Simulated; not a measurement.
The parent structure is TiO$_{2}$ in the rutile structure (space group P4_2/mnm, No. 136; a = 4.5481 Å, c = 2.9171 Å). Axes: x, y, z lie along a, b, c of the conventional cell.

The values are results of LDA (PAW, without spin-orbit coupling), not measurements.

Base values:

The electron mass comes out as 0.52 mₑ along c, 1.1 mₑ across (at Γ), the pressure comes out as 0.00 GPa and the valence-band top at Γ comes out as 0.00, -0.47, -0.47 eV.

Perturbation: biaxial strain −1.20 %, plane normal [001], relaxed out of plane (Cartesian); in-plane vectors clamped, the third vector and the atoms free.

### Question
Estimate the effect on the hole mass, out-of-plane strain, electron mass, pressure and valence-band top at Γ.

### Answer
The hole mass goes from 4.1 mₑ out of plane, 2.5 mₑ in plane (at Γ) to 2.7 mₑ out of plane, 1.9 mₑ in plane (at Γ); the out-of-plane strain comes out as +0.84 %; the electron mass goes from 0.52 mₑ along c, 1.1 mₑ across (at Γ) to 0.52 mₑ along c, 1.1 mₑ across (at Γ); the pressure (mean of the normal stresses, compression positive) goes from zero to 3.34 GPa; the valence-band top at Γ (three highest levels, from the VBM) goes from 0.00, -0.47, -0.47 eV to 0.00, -0.48, -0.48 eV.

The levels and masses belong to the bands next to the band gap. Masses are band curvatures over ±0.01 Å⁻¹ around the edge. Whether these cells are dynamically stable was not tested. The final runs are not spin-polarised.
